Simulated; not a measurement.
A structure of fcc Al (1 1 0) on germanium (1 1 0) (film strained to the substrate, faces as cut) off equilibrium:

```yaml
crystal:
  lattice:
    - [4.07291, -0.00011, -0.01698]
    - [4.07268, 5.75907, -0.11741]
    - [-0.11862, -2.41592, 28.79746]
  atoms:
    - { symbol: Ge, position: [0.26176, 0.47222, 0.10974] }
    - { symbol: Ge, position: [0.51283, 0.72222, 0.11110] }
    - { symbol: Ge, position: [0.28122, 0.93244, 0.03977] }
    - { symbol: Ge, position: [0.51723, 0.19703, 0.03662] }
    - { symbol: Ge, position: [0.19367, 0.54425, 0.25200] }
    - { symbol: Ge, position: [0.44226, 0.79545, 0.25268] }
    - { symbol: Ge, position: [0.22325, 0.00869, 0.18172] }
    - { symbol: Ge, position: [0.47289, 0.25866, 0.18097] }
    - { symbol: Ge, position: [0.12939, 0.61777, 0.39421] }
    - { symbol: Ge, position: [0.37875, 0.86778, 0.39446] }
    - { symbol: Ge, position: [0.16125, 0.08138, 0.32336] }
    - { symbol: Ge, position: [0.41059, 0.33176, 0.32335] }
    - { symbol: Ge, position: [0.09311, 0.66708, 0.54106] }
    - { symbol: Ge, position: [0.28864, 0.96077, 0.54061] }
    - { symbol: Ge, position: [0.10050, 0.15189, 0.46557] }
    - { symbol: Ge, position: [0.34636, 0.40469, 0.46557] }
    - { symbol: Al, position: [0.41593, 0.60164, 0.65915] }
    - { symbol: Al, position: [0.86875, 0.11899, 0.65912] }
    - { symbol: Al, position: [0.65798, 0.84218, 0.61998] }
    - { symbol: Al, position: [0.16279, 0.33604, 0.60393] }
    - { symbol: Al, position: [0.85547, 0.15818, 0.76066] }
    - { symbol: Al, position: [0.34809, 0.65711, 0.76088] }
    - { symbol: Al, position: [0.12198, 0.38292, 0.71066] }
    - { symbol: Al, position: [0.62309, 0.88451, 0.71460] }
    - { symbol: Al, position: [0.30901, 0.70619, 0.86000] }
    - { symbol: Al, position: [0.81106, 0.20554, 0.85995] }
    - { symbol: Al, position: [0.57982, 0.93266, 0.81291] }
    - { symbol: Al, position: [0.08120, 0.43189, 0.81088] }
    - { symbol: Al, position: [0.74683, 0.25961, 0.95945] }
    - { symbol: Al, position: [0.29622, 0.74059, 0.95959] }
    - { symbol: Al, position: [0.03571, 0.47859, 0.91171] }
    - { symbol: Al, position: [0.54256, 0.97909, 0.91313] }
```

All values below come from PBE (plane waves to 420 eV, PAW). Spin–orbit coupling is left out; the runs are not spin-polarised. Its k-point mesh 9×6×1, Fermi–Dirac width 0.05 eV.

### Question
What forces act on the atoms (eV/Å, in the order given), and what is the pressure?

### Answer
```
atom      Fx      Fy      Fz
----  ------  ------  ------
Ge1   -0.008  -0.015  -0.036
Ge2   -0.033  -0.010  -0.010
Ge3    0.006   0.003  -0.045
Ge4    0.043  -0.037   0.062
Ge5    0.000  -0.005   0.019
Ge6    0.002  -0.006  -0.028
Ge7    0.011   0.006  -0.013
Ge8    0.008   0.005  -0.002
Ge9   -0.005  -0.002   0.038
Ge10  -0.001  -0.005  -0.030
Ge11  -0.003  -0.001   0.037
Ge12   0.001  -0.004  -0.029
Ge13   0.020   0.069   0.014
Ge14   0.012   0.034  -0.024
Ge15  -0.001   0.010   0.035
Ge16  -0.015  -0.016  -0.014
Al17  -0.005   0.006   0.015
Al18   0.003   0.007   0.012
Al19   0.002  -0.053  -0.062
Al20  -0.013  -0.026   0.013
Al21   0.010   0.002  -0.001
Al22  -0.005  -0.004  -0.007
Al23  -0.007   0.001   0.009
Al24   0.004  -0.007  -0.002
Al25  -0.010  -0.009   0.001
Al26   0.003  -0.008  -0.009
Al27   0.006  -0.001  -0.002
Al28  -0.006  -0.003   0.014
Al29  -0.039   0.016   0.035
Al30   0.005   0.039   0.022
Al31   0.057   0.001  -0.017
Al32  -0.042   0.011   0.005
```

Pressure: -1.12 GPa.
